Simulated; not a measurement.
# Competing hops of As vacancy in zinc-blende BAs, charge state +1

Consider As vacancy in zinc-blende BAs, charge state +1. Method: PBE, PAW (plane waves to 420 eV).

Cell of 64 host sites held at the relaxed PBE lattice; one k-point at (0.250, 0.250, 0.250); Fermi-Dirac width 0.01 eV, spin-restricted; finite-size errors left in. Energies are static. The charge state is imposed; whether it is stable for some Fermi level was not computed. Forms of the defect that were not tried may lie lower. The lowest site run is not the plain As vacancy but a B vacancy beside a B antisite (a B neighbour has moved onto the empty As site). There about 1.0 hole lies at energies of the host's valence band, so it may not be on the defect, and energies relative to this site are uncertain for that reason.

Barriers: single points on a 2×2×2 k-point mesh shifted by half a step at the bands' geometries (they differ from the bands' own by up to 0.32 eV, and are uncertain by about as much).

```tsv
Route	Start site over the lowest site run (eV)	Hop (Å)	Forward barrier (eV)	Backward barrier (eV)	Neighbours at the start	Neighbours at the saddle	Saddle order	Forward, on the band's own sampling (eV)
one As atom jumps into the vacancy from a nearby As site	1.27	3.39	3.78	3.78	B at 2.03, 2 B at 2.08, B at 2.11 Å	B at 2.04, B at 2.42, B at 2.46, B at 2.49, B at 2.57 Å	first order	3.46
```

Paths come from CI-NEB runs.   A further band (one B neighbour of the other sublattice jumps into the vacancy and becomes an antisite, 2.70 Å) gave 1.64 eV forward on its own sampling, 2.82 eV above the lowest site run, but at one of its points the charge lies in the host's bands or the defect's levels are part-filled, so it is not taken as a result.

The whole set of runs took about 2.0 core-hours (a rough figure).
